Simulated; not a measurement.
**A computed series for MgSe: response to strain**

The reference is MgSe in the rock salt structure (space group Fm-3m, No. 225).

```yaml
crystal:
  lattice:
    - [0.00000, 2.75402, 2.75402]
    - [2.75402, 0.00000, 2.75402]
    - [2.75402, 2.75402, 0.00000]
  atoms:
    - { symbol: Mg, position: [0.00000, 0.00000, 0.00000] }
    - { symbol: Se, position: [0.50000, 0.50000, 0.50000] }
```

Cartesian axes are those of the cell as printed.

Strains are applied to the cell and any free atomic positions relax.

Calculations: Kohn–Sham DFT with the PBE functional, run with PAW and 420 eV plane waves, without spin-orbit coupling.

Notes on the quantities. energy relative to the base: free energy F.

```
case                         band gap  energy relative to the base  smallest direct gap  volume per atom
---------------------------  --------  ---------------------------  -------------------  ---------------
base                          1.77 eV                   0 meV/atom              2.40 eV         20.89 Å³
tensor shear ε_xy = +1.14 %   1.65 eV                +1.4 meV/atom              2.29 eV         20.89 Å³
tensor shear ε_xy = +0.86 %   1.68 eV                +0.8 meV/atom              2.32 eV         20.89 Å³
tensor shear ε_xy = +0.29 %   1.74 eV                +0.1 meV/atom              2.38 eV         20.89 Å³
tensor shear ε_xy = +1.71 %   1.58 eV                +3.2 meV/atom              2.22 eV         20.88 Å³
tensor shear ε_xy = +0.57 %   1.72 eV                +0.4 meV/atom              2.35 eV         20.89 Å³
tensor shear ε_xy = +1.43 %   1.62 eV                +2.3 meV/atom              2.26 eV         20.88 Å³
tensor shear ε_xy = +2.00 %   1.54 eV                +4.4 meV/atom              2.19 eV         20.88 Å³
```

Whether these cells are dynamically stable was not tested.
